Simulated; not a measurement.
Antiferromagnetic (type II) rock-salt FeO was calculated with PBE-D4 (PAW).

Excerpt of the program's output:

```
Crystal: 4 atoms, lattice volume = 39.799 Å³
Basis set: ecut = 520 eV, 1095 PW (Γ), FFT grids on a1−a3, a2−a3, a3, exchange–correlation on 48×48×90 points (8 copies of the dense FFT grid, shifted against one another)
Bands: 32, of which v1, the nominal top of the filled ones, is band 22 counted from 1 (21 counted from 0)
Symmetry: 12 space group operations
Space group: R-3m (ITA 166), of the structure as read, at distance tolerance 3.4e-5 Å
k-points: 288 of 2744
Initial density: superposition of atomic densities (chi_scale 0.1, normalization cell, long waves kept (reshape's long-wave potential 0.00 eV rms))
Functional: x = pbe(κ = 0.804, μ = 0.2195149727645171), c = pbe(β = 0.06672455060314922)
spin=Collinear: Kerker preconditioning applied to the charge; magnetization (m = ρ↑ − ρ↓) channel mixes plain (no charge-response kernel on spin).
WARN: dispersion: an atom stands within reach of a switch of its C6 between two reference coordination numbers of its element …
SCF 1 converged in 17 iterations: F = -10095.672304 eV  dr2 = 1.26e-12
SCF converged after 17 iterations
Magnetization: 0.0000 μB (22.0000 up, 22.0000 down)
Free energy (F): -10095.672304 eV
Internal energy: -10095.671222 eV  (E = F + TS)
E sigma→0 (E₀):  -10095.671763 eV
Fermi energy:    14.543037 eV
--- Forces (eV/Å), atoms counted from 1 ---
  atom   1  Fe     0.00000000    -0.00000000     0.00000000
  atom   2  Fe     0.00000000     0.00000000     0.00000000
  atom   3  O     -0.00000131    -0.00000131    -0.00000131
  atom   4  O      0.00000131     0.00000131     0.00000131
--- Stress (GPa, compression-positive) ---
       -0.001739       0.000273       0.000273
        0.000273      -0.001739       0.000273
        0.000273       0.000273      -0.001739
  P = ⅓ Tr σ = -0.0017 GPa (-0.017 kbar)
```

Problem. Write an input file that could have produced this run (the log leaves some choices open).

Solution. One answer among several that fit: 
Input:
```yaml
crystal:
  lattice:
    - [4.4952766076, 2.4334762133, 2.4334762133]
    - [2.4334762133, 4.4952766076, 2.4334762133]
    - [2.4334762133, 2.4334762133, 4.4952766076]
  atoms:
    - { symbol: Fe, position: [0.0, 0.0, 0.0], spin: 4.0 }
    - { symbol: Fe, position: [0.5, 0.5, 0.5], spin: -4.0 }
    - { symbol: O, position: [0.250000001, 0.250000001, 0.250000001], spin: 0.0 }
    - { symbol: O, position: [0.749999999, 0.749999999, 0.749999999], spin: 0.0 }
basis:
  ecutwfc: 520
  ecutrho_ratio: 4
  xc_grid: 2
kpoints:
  mp_grid: { grid: [14, 14, 14] }
  band_path:
    path:
      - [0.0, 0.0, 0.0]
      - [0.1, 0.1, 0.1]
      - [0.2, 0.2, 0.2]
      - [0.3, 0.3, 0.3]
      - [0.4, 0.4, 0.4]
      - [0.5, 0.5, 0.5]
      - [0.522655, 0.477345, 0.5]
      - [0.54531, 0.45469, 0.5]
      - [0.567964, 0.432036, 0.5]
      - [0.590619, 0.409381, 0.5]
      - [0.613274, 0.386726, 0.5]
      - [0.635929, 0.364071, 0.5]
      - [0.658583, 0.341417, 0.5]
      - [0.681238, 0.318762, 0.5]
      - [0.703893, 0.296107, 0.5]
      - [0.726548, 0.273452, 0.5]
      - [0.749203, 0.250797, 0.5]
      - [0.771857, 0.228143, 0.5]
      - [0.794512, 0.205488, 0.5]
      - [0.817167, 0.182833, 0.5]
      - [0.5, -0.182833, 0.182833]
      - [0.5, -0.156714, 0.156714]
      - [0.5, -0.130595, 0.130595]
      - [0.5, -0.104476, 0.104476]
      - [0.5, -0.078357, 0.078357]
      - [0.5, -0.052238, 0.052238]
      - [0.5, -0.026119, 0.026119]
      - [0.5, 0.0, 0.0]
      - [0.458333, 0.0, 0.0]
      - [0.416667, 0.0, 0.0]
      - [0.375, 0.0, 0.0]
      - [0.333333, 0.0, 0.0]
      - [0.291667, 0.0, 0.0]
      - [0.25, 0.0, 0.0]
      - [0.208333, 0.0, 0.0]
      - [0.166667, 0.0, 0.0]
      - [0.125, 0.0, 0.0]
      - [0.083333, 0.0, 0.0]
      - [0.041667, 0.0, 0.0]
      - [0.022761, -0.022761, 0.0]
      - [0.045522, -0.045522, 0.0]
      - [0.068283, -0.068283, 0.0]
      - [0.091044, -0.091044, 0.0]
      - [0.113806, -0.113806, 0.0]
      - [0.136567, -0.136567, 0.0]
      - [0.159328, -0.159328, 0.0]
      - [0.182089, -0.182089, 0.0]
      - [0.20485, -0.20485, 0.0]
      - [0.227611, -0.227611, 0.0]
      - [0.250372, -0.250372, 0.0]
      - [0.273133, -0.273133, 0.0]
      - [0.295894, -0.295894, 0.0]
      - [0.318655, -0.318655, 0.0]
      - [0.341417, -0.341417, 0.0]
      - [0.658583, 0.0, 0.341417]
      - [0.632153, 0.0, 0.367847]
      - [0.605722, 0.0, 0.394278]
      - [0.579292, 0.0, 0.420708]
      - [0.552861, 0.0, 0.447139]
      - [0.526431, 0.0, 0.473569]
      - [0.5, 0.0, 0.5]
      - [0.461538, 0.0, 0.461538]
      - [0.423077, 0.0, 0.423077]
      - [0.384615, 0.0, 0.384615]
      - [0.346154, 0.0, 0.346154]
      - [0.307692, 0.0, 0.307692]
      - [0.269231, 0.0, 0.269231]
      - [0.230769, 0.0, 0.230769]
      - [0.192308, 0.0, 0.192308]
      - [0.153846, 0.0, 0.153846]
      - [0.115385, 0.0, 0.115385]
      - [0.076923, 0.0, 0.076923]
      - [0.038462, 0.0, 0.038462]
    npoints: 1
hamiltonian:
  xc: pbe
  dispersion: d4
  pseudopotentials: { kind: paw }
scf:
  occupations: { method: fermi_dirac, width: 0.01 }
  convergence: { dr2_threshold: 0.0000000004 }
output:
  forces: true
  stress: true
  eigenvalues: true
  write_bands: true
magnetization:
  spin_polarized: true
```

Note: a distance lies near a switch of the dispersion term, which can move the cell. Note: the gap of the solid is closed in this run. Note: this level leaves the solid without a gap, although one is measured.
